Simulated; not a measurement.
**How far a parabola holds: energy against volume of antifluorite Li₂Te**

We consider antifluorite Li₂Te, described by PBEsol (PAW). Run with plane-wave cutoff 520 eV, 10×10×10 k mesh, Fermi–Dirac smearing 0.01 eV, scalar-relativistic PAW data made under PBE. The cell has no free parameter but its volume, all volumes share cutoff and mesh, and the runs aren't spin-polarised. Energies are free energies at the run's smearing, counted from the lowest row; static lattice.

| V (Å³/atom) | E (meV/atom) |
|---|---|
| 21.410 | 3.25 |
| 21.856 | 0.79 |
| 22.302 | 0.00 |
| 22.748 | 0.73 |
| 23.194 | 2.84 |
| 23.640 | ? |

Problem. Using a parabola, estimate the missing E at V = 23.640 from the other rows, showing the fit.

Solution. With u = V - 22.3, the rows have u = -0.8900, -0.4440, 0.0020, 0.4480, 0.8940. Least squares gives E = 0.000 - 0.2126·u + 3.8279·u². Residuals (row less fit): 0.029, -0.059, 0.000, 0.057, -0.029; standard error 0.065 (degrees of freedom: 2). The fitted curve has its minimum at V = 22.3, where E = 0.00. Its curvature is d²E/dV² = 2 × 3.8279 meV/Å⁶, so B = V0·d²E/dV² × 0.1602 = 27.4 GPa. At the withheld row, u = 1.3400, so E = 0.000 - 0.2126 × 1.3400 + 3.8279 × 1.3400² = 6.588 meV/atom. The calculation gives 6.19 meV/atom, 0.398 meV/atom below the prediction (6.4 % of the range of E in the table). The row lies outside the fitted rows, so this is an extrapolation. From the scatter of the fitted rows alone, a prediction at this place has a standard error of 0.153 meV/atom, so the miss is 2.6 times that.

The residuals are curvature that a parabola lacks, not noise. A solid that stiffens under compression and softens on expansion lies above the parabola at the compressed end and under it at the expanded end, as this row does. A third-order Birch-Murnaghan fit to the whole scan has B0 = 27.2 GPa. Only scans are tabulated whose curvature falls smoothly with volume, and where the parabola meets the shown rows within 5 % of their range and misses the end by 0.1 meV or more.

Spin–orbit coupling is not included.
